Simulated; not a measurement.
**Response to strain in Si**

Start from Si in the diamond structure (space group Fd-3m, No. 227; a = 5.434 Å). Axes: x, y, z lie along the cube axes.

Strains are applied to the cell and any free atomic positions relax; under biaxial strain the out-of-plane vector relaxes too.

Level of theory: Kohn–Sham DFT with the PBEsol functional, run with PAW and 420 eV plane waves, spin-orbit coupling left out.

```json
[
 {"variant": "base", "electron mass": "0.93 mₑ along k, 0.19 mₑ across (off the special points)", "smallest direct gap": "2.52 eV", "out-of-plane strain": "–", "band gap": "0.47 eV"},
 {"variant": "biaxial strain −3.00 %, plane normal [001], relaxed out of plane", "electron mass": "–", "smallest direct gap": "2.35 eV", "out-of-plane strain": "+2.37 %", "band gap": "0.11 eV"},
 {"variant": "biaxial strain −2.50 %, plane normal [001], relaxed out of plane", "electron mass": "0.91 mₑ along k, 0.19 mₑ across (off the special points)", "smallest direct gap": "2.38 eV", "out-of-plane strain": "+1.97 %", "band gap": "0.17 eV"},
 {"variant": "biaxial strain −2.00 %, plane normal [001], relaxed out of plane", "electron mass": "0.92 mₑ along k, 0.19 mₑ across (off the special points)", "smallest direct gap": "2.40 eV", "out-of-plane strain": "+1.58 %", "band gap": "0.23 eV"},
 {"variant": "biaxial strain −1.50 %, plane normal [001], relaxed out of plane", "electron mass": "0.92 mₑ along k, 0.19 mₑ across (off the special points)", "smallest direct gap": "2.43 eV", "out-of-plane strain": "+1.19 %", "band gap": "0.29 eV"},
 {"variant": "biaxial strain −0.50 %, plane normal [001], relaxed out of plane", "electron mass": "0.93 mₑ along k, 0.19 mₑ across (off the special points)", "smallest direct gap": "2.49 eV", "out-of-plane strain": "+0.39 %", "band gap": "0.41 eV"},
 {"variant": "biaxial strain +0.50 %, plane normal [001], relaxed out of plane", "electron mass": "0.92 mₑ along k, 0.19 mₑ across (off the special points)", "smallest direct gap": "2.45 eV", "out-of-plane strain": "-0.40 %", "band gap": "0.38 eV"},
 {"variant": "biaxial strain +1.00 %, plane normal [001], relaxed out of plane", "electron mass": "0.91 mₑ along k, 0.19 mₑ across (off the special points)", "smallest direct gap": "2.39 eV", "out-of-plane strain": "-0.81 %", "band gap": "0.30 eV"},
 {"variant": "biaxial strain +1.50 %, plane normal [001], relaxed out of plane", "electron mass": "0.91 mₑ along k, 0.20 mₑ across (off the special points)", "smallest direct gap": "2.33 eV", "out-of-plane strain": "-1.21 %", "band gap": "0.22 eV"},
 {"variant": "biaxial strain +3.00 %, plane normal [001], relaxed out of plane", "electron mass": "–", "smallest direct gap": "–", "out-of-plane strain": "–", "band gap": "zero"}
]
```

A case with no gap was solved on a k-mesh chosen for an insulator, which is coarse for it. Effective masses come from finite differences of ±0.01 Å⁻¹. Along k means along the line from Γ to the band edge. No phonon test of stability was made. The zero or small gap of Si under biaxial strain −3.00 %, plane normal [001], relaxed out of plane, Si under biaxial strain −2.50 %, plane normal [001], relaxed out of plane, Si under biaxial strain −2.00 %, plane normal [001], relaxed out of plane and Si under biaxial strain −1.50 %, plane normal [001], relaxed out of plane can change with the level of theory. Labels are those of the standard path for the cell's own space group.
